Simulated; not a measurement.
A computed series for hypothetical P4_2/nmc SnO2: pressure series

The reference is SnO2 (space group P4_2/nmc, No. 137; a hypothetical phase, not in the database extracts checked; a tetragonally distorted fluorite type).

```yaml
crystal:
  lattice:
    - [3.59271, 0.00000, 0.00000]
    - [0.00000, 3.59271, 0.00000]
    - [0.00000, 0.00000, 5.53234]
  atoms:
    - { symbol: Sn, position: [0.00000, 0.00000, 0.00000] }
    - { symbol: Sn, position: [0.50000, 0.50000, 0.50000] }
    - { symbol: O, position: [0.00000, 0.50000, 0.17682] }
    - { symbol: O, position: [0.00000, 0.50000, 0.67682] }
    - { symbol: O, position: [0.50000, 0.00000, 0.32318] }
    - { symbol: O, position: [0.50000, 0.00000, 0.82318] }
```

Cell and atoms are relaxed at each pressure.

The values are results of PBE, PAW, 420 eV (scalar-relativistic without spin-orbit coupling), not measurements.

Two rows of this table had their results exchanged by mistake.

```tsv
pressure	volume per atom (Å³)	shortest distance (Å)	band gap
pressure −2 GPa	12.10	2.048	0.71 eV
pressure −1 GPa	12.00	2.047	0.75 eV
pressure 0.3 GPa	11.88	2.045	0.80 eV
pressure 0.7 GPa	11.84	2.044	0.81 eV
pressure 1.5 GPa	11.77	2.043	0.83 eV
pressure 3 GPa	11.16	2.033	1.09 eV
pressure 5 GPa	11.49	2.039	0.94 eV
pressure 7.5 GPa	11.32	2.036	1.01 eV
pressure 10 GPa	11.64	2.041	0.88 eV
```

Task: Which two?

Result: The rows for pressure 3 GPa and pressure 10 GPa: the volume has to fall steadily with pressure, so 11.64 Å³ belongs to pressure 3 GPa and 11.16 Å³ to pressure 10 GPa.

Load acts through the strain it causes; cell and atoms are relaxed under it. No phonon test of stability was made. Competing high-pressure phases were not computed. No dispersion term is included.
